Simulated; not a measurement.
## SrPb, element substitutions

The parent structure is SrPb (space group Cmcm, No. 63; a = 5.033 Å, b = 12.194 Å, c = 4.611 Å).

Each row replaces one element on all its sites; cell and atoms are relaxed.

Method: PBEsol (plane waves to 420 eV, PAW, no SOC).

```json
[
 {"variant": "base", "density": "6.92 g/cm³", "shortest interatomic distance": "3.093 Å"},
 {"variant": "Pb → Mo", "density": "5.40 g/cm³", "shortest interatomic distance": "2.345 Å"},
 {"variant": "Sr → Li", "density": "7.83 g/cm³", "shortest interatomic distance": "2.890 Å"},
 {"variant": "Pb → Hg", "density": "7.49 g/cm³", "shortest interatomic distance": "?"},
 {"variant": "Pb → Bi", "density": "6.90 g/cm³", "shortest interatomic distance": "?"}
]
```

Task: Complete the table.

Result: 
- Pb → Hg, shortest interatomic distance: 3.156 Å
- Pb → Bi, shortest interatomic distance: 3.396 Å

No phonon test of stability was made. As relaxed here, SrMo, LiPb, SrHg and SrBi are hypothetical phases, not in the database extracts checked. All final runs are without spin polarisation. SrMo and LiPb changed shape or symmetry markedly on relaxing and may have left the parent's structure type. SrMo has a high density of states at the Fermi level and may be magnetic at this level.

The program is a first-principles code.
